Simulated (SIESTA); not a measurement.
Worked example: self-consistent single point of a WS2 monolayer (P-6m2, 3 atoms in the cell, vacuum along c) in SIESTA.

Computed with LDA PW92+U, numerical atomic orbitals TZP, PseudoDojo LDA standard norm-conserving potentials (rewritten from UPF to PSML) run with SIESTA.

```yaml
crystal:
  lattice:
    - [3.15391, 0.00000, 0.00000]
    - [-1.57696, 2.73137, 0.00000]
    - [0.00000, 0.00000, 16.79294]
  atoms:
    - { symbol: W, position: [0.00000, 0.00000, 0.00000] }
    - { symbol: S, position: [0.33333, 0.66667, 0.90800] }
    - { symbol: S, position: [0.33333, 0.66667, 0.09200] }
```

Reference input (self-consistent single point, DFT, LDA PW92, numerical atomic orbitals TZP, PseudoDojo LDA standard norm-conserving potentials (rewritten from UPF to PSML)): XC.functional = LDA; XC.authors = PW92; potentials = PseudoDojo LDA standard; PAO.BasisSize = TZP; PAO.EnergyShift = 0.01 Ry; MeshCutoff = 350 Ry; kgrid.MonkhorstPack = 6 6 1; OccupationFunction = FD; ElectronicTemperature = 10 K; MaxSCFIterations = 150; SCF.Mixer.Method = Broyden; SCF.Mixer.Weight = 0.1. This run's input differs from it in these lines:

```diff
@@ -35,2 +35,11 @@
 ElectronicTemperature        10 K
+DFTU.ProjectorGenerationMethod 2
+DFTU.CutoffNorm              0.9
+DFTU.FirstIteration          true
+%block DFTU.proj
+  W 1
+  n=5 2
+  4.00 0.00
+  0.00 0.00
+%endblock DFTU.proj
```

The program printed (abridged):

```
        iscf     Eharris(eV)        E_KS(eV)     FreeEng(eV)     dDmax    Ef(eV) dHmax(eV)
   scf:    1    -2635.688374    -2655.671245    -2655.671245  1.804137 -1.992072 21.212371
   scf:    2    -2665.400459    -2661.282080    -2661.282080  0.113139 -3.766100 11.770988
   scf:    3    -2664.128214    -2663.632659    -2663.632659  0.123614 -4.012730  1.263507
   scf:    4    -2663.716953    -2663.708148    -2663.708148  0.062134 -4.034559  2.414873
   scf:    5    -2663.260628    -2663.688883    -2663.688883  0.063293 -3.453304  2.561553
   scf:    6    -2663.859754    -2663.821824    -2663.821824  0.030024 -4.735448  0.093089
   [... lines left out ...]
hubbard_term: recalculating local occupations   25
hubbard_term: maximum change in local occup.    0.000692
   scf:   31    -2663.841567    -2663.841567    -2663.841567  0.000014 -4.419192  0.000800
hubbard_term: recalculating local occupations   26
hubbard_term: maximum change in local occup.    0.000692
   scf:   32    -2663.841561    -2663.841561    -2663.841561  0.000012 -4.419169  0.000711
hubbard_term: recalculating local occupations   27
hubbard_term: maximum change in local occup.    0.000692
   scf:   33    -2663.841556    -2663.841556    -2663.841556  0.000010 -4.419144  0.000628
SCF Convergence by DM+H criterion
max |DM_out - DM_in|         :     0.0000099827
max |H_out - H_in|      (eV) :     0.0006279814
DFT+U population converged by dTol_pop criteria:
max |pop(DFT+U)_i - pop(DFT+U)_j|:     0.0006919240
SCF cycle converged after 33 iterations

Using DM_out to compute the final energy and forces
hubbard_term: recalculating local occupations   28
hubbard_term: maximum change in local occup.    0.000692
hubbard_term: recalculating Hamiltonian and forces

siesta: E_KS(eV) =            -2663.8466

siesta: E_KS - E_eggbox =     -2663.8466

siesta: Atomic forces (eV/Ang):
     1   -0.000032    0.000020    0.000000
     2    0.000017   -0.000010   -0.205038
     3    0.000017   -0.000010    0.205038
   Tot    0.000001   -0.000001    0.000000
   Max    0.205038
   Res    0.096656    sqrt( Sum f_i^2 / 3N )
   [... lines left out ...]
siesta: FreeEng =     -2663.846564
   [... lines left out ...]
siesta:     0.007649    0.000000    0.000000
siesta:     0.000000    0.007649    0.000000
siesta:     0.000000    0.000000   -0.004423

siesta: Cell volume =        144.662785 Ang**3

siesta: Pressure (static):
siesta:                Solid            Molecule  Units
siesta:          -0.00003948          0.00003103  Ry/Bohr**3
siesta:          -0.00362472          0.00284936  eV/Ang**3
siesta:          -5.80743989          4.56517538  kBar
```

The run converged in 33 iterations. Against the reference run the pressure goes from -0.43 to -0.58 GPa (an average over a cell that is mostly vacuum, so its size depends on the vacuum thickness and isn't a bulk pressure), the largest force goes from 0.254 to 0.205 eV/Å and the gap on the mesh hardly changes (1.772 to 1.774 eV).

The starting cell comes from a database of computed structures (which also holds hypothetical and non-ambient phases and stackings), without a prior relaxation at this level. Its lattice was rescaled by a random factor within 2.5 % of one. Spin-orbit coupling is off. Spin polarisation is off. The U value is a test value, and with U on an open shell several self-consistent states can exist. Values carry the incompleteness of an atom-centred basis.

Cost on one core of a shared machine: roughly 40 s.
